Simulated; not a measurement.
BP (R3m), PBEsol with spin-orbit coupling, rigid bands: Condition of this run: uniaxial stress along [111] of 2 GPa (compression positive) (the target of the relaxation). band gap 1.07 eV, N_c = 3.93e19 cm⁻³ and N_v = 1.32e19 cm⁻³ at 300 K, conductivity masses of 0.330 mₑ (electrons) and 0.398 mₑ (holes). Take k_BT = 0.02585 eV.

Problem. A film of it is 8 nm thick. Estimate the confinement energies in an infinite well.

Solution. ħ²π²/(2m t²) = 0.376 eV·nm²/(m/mₑ × t²) gives 17.8 meV for electrons and 14.8 meV for holes, so the gap would widen to about 1.10 eV. Finite barriers and nonparabolic bands lower this, and with several valleys or bands the heaviest mass along the normal sets the lowest level, not this average.

Problem. Find the intrinsic carrier density and the intrinsic Fermi level.

Solution. n_i = √(N_c N_v) exp(−E_g/2k_BT) = 2.28e19 × exp(−20.69) = 2.3e10 cm⁻³. The level lies (k_BT/2) ln(N_v/N_c) = -14 meV from mid-gap (positive towards the conduction band). Each 0.1 eV added to the gap lowers n_i by a factor of 6.9.

Problem. What thermal injection velocity √(2k_BT/πm) limits a ballistic channel?

Solution. 9.37e6 cm/s for electrons and 8.53e6 cm/s for holes, a ratio of √(m_h/m_e) = 1.10, for dilute carriers.

Rigid, parabolic bands with the computed gap; masses take one relaxation time for all states.
